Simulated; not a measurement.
Habitual settings against a tight run: the (111) slab of Zr (cut from a parent of space group no. 194; 12 atoms in the cell)

Self-consistent single point.

```
CELL_PARAMETERS angstrom
      5.57460     0.00000     0.00000
     -2.78730     5.38518     0.00000
      0.00000     0.00000    20.50090
ATOMIC_POSITIONS crystal
  Zr 0.86976 0.09368 0.29267
  Zr 0.76410 0.54903 0.33037
  Zr 0.32511 0.00438 0.36807
  Zr 0.21945 0.45973 0.40576
  Zr 0.78046 0.91508 0.44346
  Zr 0.67480 0.37044 0.48115
  Zr 0.23581 0.82578 0.51885
  Zr 0.13015 0.28114 0.55655
  Zr 0.69116 0.73649 0.59424
  Zr 0.58550 0.19184 0.63194
  Zr 0.14651 0.64719 0.66963
  Zr 0.04085 0.10254 0.70733
```

Method of the run: revPBE, PAW files made with PBE (plane waves).

Base settings: basis.ecutwfc = 30.9 Ry; kpoints.mp_grid.grid = 7 7 1; hamiltonian.xc = revpbe; hamiltonian.pseudopotentials = {kind: paw} (the program's default PAW files); scf.occupations.method = methfessel_paxton; scf.occupations.width = 0.0073 Ry.

Tight run (finer mesh or higher cutoff; not a proven limit): basis.ecutwfc: 30.9 Ry → 43.4 Ry; kpoints.mp_grid.grid: 7 7 1 → 10 10 1; scf.convergence.dr2_threshold: default (1e-07 eV) → 1e-09 eV. It gave Fermi level (on the code's own zero) 4.72 eV; pressure averaged over the cell with its vacuum -1.39 GPa; largest force (vector length) 1.154 eV/Å.

Quick runs, as changes from the base:
- A: the base itself
- B: basis.ecutwfc: 30.9 Ry → 18.4 Ry; kpoints.mp_grid.grid: 7 7 1 → 6 6 1; hamiltonian.xc: revpbe → lda; scf.occupations.method: methfessel_paxton → fermi_dirac; scf.occupations.width: 0.0073 Ry → 0.01 Ry [LDA (PW92)]
- C: basis.ecutwfc: 30.9 Ry → 15.4 Ry; kpoints.mp_grid.grid: 7 7 1 → 4 4 1; hamiltonian.xc: revpbe → lda; scf.occupations.method: methfessel_paxton → fermi_dirac; scf.occupations.width: 0.0073 Ry → 0.02 Ry; scf.convergence.dr2_threshold: default (1e-07 eV) → 0.0001 eV [LDA (PW92)]
- D: basis.ecutwfc: 30.9 Ry → 18.4 Ry; kpoints.mp_grid.grid: 7 7 1 → 1 1 1; scf.occupations.method: methfessel_paxton → gaussian; scf.occupations.width: 0.0073 Ry → 0.02 Ry
- E: basis.ecutwfc: 30.9 Ry → 15.4 Ry; kpoints.mp_grid.grid: 7 7 1 → 8 8 1; scf.occupations.method: methfessel_paxton → gaussian; scf.occupations.width: 0.0073 Ry → 0.0367 Ry; scf.convergence.dr2_threshold: default (1e-07 eV) → 0.001 eV
- F: basis.ecutwfc: 30.9 Ry → 24.6 Ry; kpoints.mp_grid.grid: 7 7 1 → 2 2 1; scf.convergence.dr2_threshold: default (1e-07 eV) → 0.001 eV

Energies are extrapolated to zero smearing width, which holds to low order in the width alone.

Dashes: energy of B, C, another energy zero.

† marks runs with another functional, U, potentials or spin treatment: their distance from the tight run is not a convergence error alone.

The count of work is k-points × plane waves × bands × iterations; it is no time. 

The starting cell comes from a database of computed structures (which also holds hypothetical and non-ambient phases and stackings), without a prior relaxation at this level. The slab is cut from that crystal, and its faces are unrelaxed. Its lattice was rescaled in the plane by a random factor within 2.5 % of one. In the base run, forces exceed 1 eV/Å.

```tsv
run	energy less tight (meV/atom)	largest miss in a force vector (eV/Å)	count of work / tight
A	0.6	0.017	0.22
B†	–	0.661	0.076
C†	–	0.693	0.023
D	135.2	2.134	0.0046
E	583.9	0.171	0.064
F	-1.2	0.315	0.018
```

Among the runs at the tight run's level, the energy misses run from 0.6 to 583.9 meV/atom.

Keys are those of the program.
